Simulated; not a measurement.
Checking a run of the unnamed code on BaNiF4 (Cmc2_1, 12 atoms in the cell). The aim is a self-consistent single point with DFT, LDA (PW92), plane waves, default PAW files made with PBE.

The input file:

Unnamed-code input:
```yaml
crystal:
  lattice:
    - [2.07955000, -7.24600000, 0.00000000]
    - [2.07955000, 7.24600000, 0.00000000]
    - [0.00000000, 0.00000000, 5.80780000]
  atoms:
    - { symbol: Ba, position_ang: [2.07955000, -5.13292148, 4.38970947] }
    - { symbol: Ba, position_ang: [2.07955000, 5.13292148, 1.48580947] }
    - { symbol: Ni, position_ang: [2.07955000, -1.27297728, 4.17871210], spin: 2.0 }
    - { symbol: Ni, position_ang: [2.07955000, 1.27297728, 1.27481210], spin: 2.0 }
    - { symbol: F, position_ang: [2.07955000, -2.86941600, 3.00495572] }
    - { symbol: F, position_ang: [2.07955000, 2.86941600, 0.10105572] }
    - { symbol: F, position_ang: [2.07955000, -2.42161320, 5.74565654] }
    - { symbol: F, position_ang: [2.07955000, 2.42161320, 2.84175654] }
    - { symbol: F, position_ang: [2.07955000, 0.35215560, 5.26244758] }
    - { symbol: F, position_ang: [2.07955000, -0.35215560, 2.35854758] }
    - { symbol: F, position_ang: [2.07955000, 6.08953840, 4.15083466] }
    - { symbol: F, position_ang: [2.07955000, -6.08953840, 1.24693466] }
basis:
  ecutwfc: 105.0
kpoints:
  mp_grid: { grid: [6, 6, 4] }
hamiltonian:
  xc: lda
  pseudopotentials: { kind: paw }
magnetization:
  spin_polarized: true
scf:
  occupations: { method: cold, width: 0.1 }
output:
  forces: true
  eigenvalues: true
  stress: true
```

Log, with long lists cut:

```
WARN basis.ecutwfc = 105 eV is below the records' recommended cutoff, and the density's cutoff is lower with it unless basis.ecutrho_ratio is high enough to …
   [... lines left out ...]
Symmetry: 4 space group operations
Space group: Cmc21 (ITA 36), of the structure as read, at distance tolerance 5.6e-5 Å
Magnetic group: BNS 36.172 (UNI 270), of the structure as read, at distance tolerance 5.6e-5 Å
k-points: 39 of 144 (time reversal used)
PAW frozen core: Ba, regenerated for the run's functional, and the local potential with it
PAW frozen core: Ni, regenerated for the run's functional, and the local potential with it
PAW frozen core: F, regenerated for the run's functional, and the local potential with it
Initial density: superposition of atomic densities (chi_scale 0.1, normalization cell, long waves kept (reshape's long-wave potential 0.03 eV rms))
Starting moments: Σ|m| = 4 μB on 2 of 12 sites
Initial wavefunctions: pseudopotential atomic-orbital guess
Eigensolver: davidson
Functional: x = slater, c = lda
SCF iter   1: F=—  HF=-28774.618719 eV  |F-HF|=—  |Δ(HF+E_count)|=         —  Δρ=6.86e-1 (↑6.86e-1 ↓5.58e-1)  dr2=1.93e3  dr2_m=1.24e1  M=2.034 μB ∫|m|=2.248 μB  β_m=0.30  ethr=3.10e-3  ⟨swp⟩=8.7  Hψ=28368  notcnv=0
Mixer restart at iter 1: flushing history
all-band conjugate gradients solve this SCF's bands
preconditioner: auto → Kerker (q_TF=auto, 2.533 Å⁻¹)
   [... lines left out ...]
SCF iter  17: F=—  HF=-27860.928218 eV  |F-HF|=—  |Δ(HF+E_count)|=   1.25e-6  S|Δr|=    0.00e0  Δρ=3.46e-6 (↑3.46e-6 ↓3.46e-6)  dr2=3.48e-7  dr2_m=3.61e-12  M=-0.000 μB ∫|m|=0.000 μB  β_m=1.00  ethr=4.29e-9  ⟨swp⟩=2.1  Hψ=7230  notcnv=0  defer=569
SCF iter  18: F=-27860.928218 eV  HF=-27860.928218 eV  |F-HF|=5.54e-9  |Δ(HF+E_count)|=   7.54e-8  S|Δr|=    0.00e0  Δρ=9.59e-7 (↑9.59e-7 ↓9.59e-7)  dr2=1.59e-8  dr2_m=1.57e-14  M=-0.000 μB ∫|m|=0.000 μB  ethr=8.93e-11  ⟨swp⟩=11.7  Hψ=22584  notcnv=0
SCF 1 converged in 18 iterations: F = -27860.928218 eV  dr2 = 1.59e-8
WARN: the starting moments were not kept: the SCF closed with an absolute magnetisation of 6.0e-8 μB, where they sum to 4 μB in size (2 sites) …
   [... lines left out ...]
Absolute magnetization: 0.0000 μB (∫|ρ↑−ρ↓|, with the PAW one-centre terms)
Free energy (F): -27860.928218 eV
Fermi energy:    7.216784 eV
   [... lines left out ...]
  atom  12  F     -0.00000000     1.63892627     0.75653148
--- Stress (GPa, compression-positive) ---
     -111.870451       0.000000       0.000000
        0.000000    -116.190769      -0.000000
        0.000000      -0.000000    -116.623973
  P = ⅓ Tr σ = -114.8951 GPa (-1148.951 kbar)
  The stress holds the Pulay correction. Without it, at fixed plane waves, as pw.x and ABINIT print it: P = -2918.2941 GPa
```

**Question.** Is this run sound? If not, what is wrong?

**Answer.** The run is not sound. The fault is a basis or grid far too coarse for these potentials. Far below the cutoff that the potentials were made for, the basis cannot represent the orbitals near the nuclei, and energies, forces and above all the stress go wrong. To fix it, restore the cutoff that the potentials need and check convergence. The run converged in 18 iterations without an error; against the sound input the free energy rises by 134 eV/atom, the pressure goes from -5.98 to -114.9 GPa, the largest force goes from 0.291 to 10.93 eV/Å, no clean gap remains on the mesh (levels overlap or are partly filled), against 0.31 eV before and the size of the net moment goes from 0.33 to 0.00 μB/atom. At a fixed set of plane waves, without the program's Pulay estimate, the pressure is -2918.29 GPa against -6.77 GPa.

The sound input it was made from differs as follows (other fixes are possible):
```diff
-  ecutwfc: 105.0
+  ecutwfc: 420.0
```

With that input, the run converged in 30 iterations: free energy E − TS (on the zero of these files) -29466.5314 eV; top of the valence band (on the code's own zero) 6.67 eV; gap on the k-point mesh 0.31 eV; pressure -5.98 GPa; largest force (vector length) 0.291 eV/Å (DFT, LDA (PW92), plane waves, default PAW files made with PBE).

On the sound input: the starting cell comes from a database of published, mostly measured structures (it also holds non-ambient and calculated ones), without a prior relaxation at this level. The magnetic order is the one reached from the typed start; others were not searched systematically. The program warned that, by what it read of turns of the moments, another magnetic order lies lower. With a pressure of about -6 GPa the cell is away from its equilibrium volume at this level. The unnamed code's pressure includes its estimate of the finite-basis (Pulay) stress. Without the estimate this run gives -6.77 GPa.
